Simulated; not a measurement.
A 64-atom cell of I on the F site in rock-salt LiF, charge 0, off equilibrium (a step of a relaxation). Level of theory: PBE, PAW (plane waves to 420 eV). 2×2×2 shifted k-points, no spin polarisation. The relaxation began from host sites, with small random moves.

```
64
Lattice="8.136 0.000 0.000 0.000 8.136 0.000 0.000 0.000 8.136" Properties=species:S:1:pos:R:3 pbc="T T T"
Li    -0.020     0.000     0.056
Li    -0.003     2.039     2.094
Li     2.047     0.031     1.984
Li     2.064     2.041     0.051
I     -0.043     0.018     1.997
F     -0.046     2.031    -0.038
F      2.069    -0.026    -0.042
F      2.088     2.045     2.059
Li     0.052     0.015     4.043
Li     0.005     2.030     6.109
Li     2.038    -0.007     6.106
Li     2.059     1.991     4.035
F      0.007    -0.005     6.105
F      0.033     2.068     4.031
F      2.026    -0.030     4.017
F      2.029     2.036     6.110
Li     0.004     4.067    -0.008
Li     0.056     6.121     2.043
Li     2.042     4.072     2.035
Li     2.073     6.136    -0.031
F      0.006     4.061     2.034
F      0.048     6.076    -0.024
F      2.029     4.063     0.005
F      1.986     6.122     2.064
Li    -0.006     4.067     4.075
Li     0.002     6.109     6.097
Li     2.027     4.062     6.101
Li     2.014     6.102     4.125
F     -0.001     4.070     6.094
F     -0.039     6.103     4.114
F      2.031     4.075     4.074
F      2.029     6.110     6.102
Li     4.072    -0.008     0.001
Li     4.075     2.029     2.031
Li     6.077    -0.012     2.087
Li     6.073     2.075    -0.032
F      4.066    -0.008     2.030
F      4.073     2.040    -0.004
F      6.146    -0.038    -0.015
F      6.128     2.007     1.987
Li     4.077     0.000     4.072
Li     4.061     2.032     6.107
Li     6.102     0.009     6.103
Li     6.100     2.060     4.014
F      4.069    -0.009     6.101
F      4.065     2.037     4.061
F      6.115     0.000     4.010
F      6.098     2.042     6.103
Li     4.060     4.064     0.000
Li     4.077     6.101     2.032
Li     6.111     4.067     2.036
Li     6.151     6.089     0.033
F      4.062     4.074     2.031
F      4.066     6.098     0.008
F      6.102     4.077     0.002
F      6.139     6.106     2.082
Li     4.066     4.076     4.072
Li     4.062     6.099     6.108
Li     6.101     4.077     6.101
Li     6.109     6.158     4.047
F      4.065     4.077     6.104
F      4.066     6.111     4.071
F      6.109     4.064     4.064
F      6.101     6.094     6.099
```

### Question
Which atoms (counted from 1) feel the largest forces, and how much energy is released by the end of this relaxation?

### Answer

| atom | Fx | Fy | Fz | size (eV/Å) |
|---|---|---|---|---|
| Li1 | 0.05 | -0.03 | -6.87 | 6.87 |
| Li2 | 0.06 | 4.97 | 0.03 | 4.97 |
| Li35 | -4.90 | -0.05 | 0.02 | 4.90 |
| Li18 | 0.16 | -4.80 | 0.12 | 4.80 |
| Li9 | 0.11 | -0.08 | 4.60 | 4.61 |
| Li3 | 3.85 | -0.15 | 0.10 | 3.85 |
Relaxation lowers the energy by 5.66 eV.
